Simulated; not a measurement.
## Pulling apart fcc Rh on a (100) plane

A periodic column of 7 atoms of fcc Rh on a (100) plane, 13.4 Å high with a cross-section of 7.33 Å², is opened rigidly by δ between two planes (Rh and Rh) that lie 1.91 Å apart in the crystal; no atom relaxes. E is the energy per area over the closed crystal. It reaches 4.88 J/m² at δ = 3.5 Å and 4.906 J/m² at 7 Å, which is taken as W, the work of separation into unrelaxed faces. Rose's binding relation, made for metals, has E = W·[1 - (1 + t)·exp(-t)] with t = δ/λ, so each row gives a t, and t should be a line through zero in δ. At large t a small error in W moves t much: 1 % in W is about 0.05 at t = 3. Computed with PBE (plane waves to 420 eV, PAW). All rows share a 15×15×3 k mesh and Fermi-Dirac smearing of 0.1 eV (energies taken to zero smearing), without spin polarisation or spin-orbit coupling.

| δ (Å) | t | E (J/m²) |
|---|---|---|
| 0.30 | 0.56 | 0.527 |
| 0.45 | 0.83 | 0.997 |
| 0.60 | 1.11 | 1.496 |
| 0.80 | 1.48 | 2.140 |
| 1.00 | 1.86 | 2.719 |
| 1.70 | ? | ? |

The 5 complete rows are fitted with a straight line, t against δ. With u = δ - 0.63, the rows have u = -0.33000, -0.18000, -0.03000, 0.17000, 0.37000. Means: u 0, t 1.168. About the means, the sum of products is 0.57230 and the sum of squares of u is 0.30800; the slope is their ratio. Least squares gives t = 1.168 + 1.858·u. Residuals (row less fit): 0.005, -0.004, -0.002, -0.004, 0.005; standard error 0.005 (degrees of freedom: 3). The slope gives λ = 0.54 Å, and the line's value at δ = 0 is 0.00, where the relation has zero. The relation's largest opening stress is W/(e·λ) = 4.906/(2.718 × 0.54) × 10 = 33 GPa; the steepest step between computed openings has 33 GPa.

Estimate the missing t (δ = 1.70); what did the run itself give?

u = 1.07000, so t = 1.168 + 1.858 × 1.07000 = 3.156. The calculation gives 3.23, 0.074 above the prediction (2.8 % of the range of t in the table). The row lies outside the fitted rows, so this is an extrapolation.

 Openings of 0.15, 1.3, 2.2 and 2.8 Å were run too and aren't shown. Only series are tabulated where E rises all the way to W of 0.6 J/m² or more and the shown t lie near a line through zero, so the table doesn't show how often the relation holds.

In energy, the predicted t means E = 4.906 × [1 - (1 + 3.16)·exp(-3.16)] = 4.04 J/m², against 4.09 J/m² from the run.

Each row is one calculation, so residuals can be the form's limits or numerical noise.
